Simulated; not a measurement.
Functionals compared on N on the 1x1 (0001) surface of TiB2 (cut with top plane 2 B), one in a 2x2 cell, started at the site 'hollow B', in the program (plane waves, PAW). The structure was relaxed with PBE; the other rows are single points on it, each with its references at the same level. Cutoff 420 eV (500 eV for r2SCAN).

Slab: 45 atoms, 9.5 Å thick at the start under the adsorbate (thin: gaps and levels are the slab's own); k 5x5x1, smearing 0.1 eV, dipole-corrected; 20 atoms held, the rest relaxed; held to the start's symmetry, so lower structures may exist; no spin, no spin-orbit, no U, no dispersion correction. At the end it is bonded to 3 B (1.39 to 1.60 Å); the nearest Ti is 2.56 Å away, too far for a normal Ti–N bond. In PBE it is, or lies within 0.03 eV of, the lowest of the starts that converged. These notes are the PBE run's. Adsorption energies are against ½ N2(g). A negative adsorption energy means that the adsorbate is more stable on the surface than in its reference.

| functional | adsorption energy (eV) | work function of the top face (eV) | change of the work function (eV) | rough cost of the single point |
|---|---|---|---|---|
| PBE | 0.26 | 5.75 | -0.29 | – |
| RPBE | 0.52 | 5.64 | -0.30 | about 2.0 core-minutes (a rough figure) |
| r2SCAN | 0.27 | 5.85 | -0.33 | about 4 core-minutes (a rough figure) |

The program is a code for electronic structure.
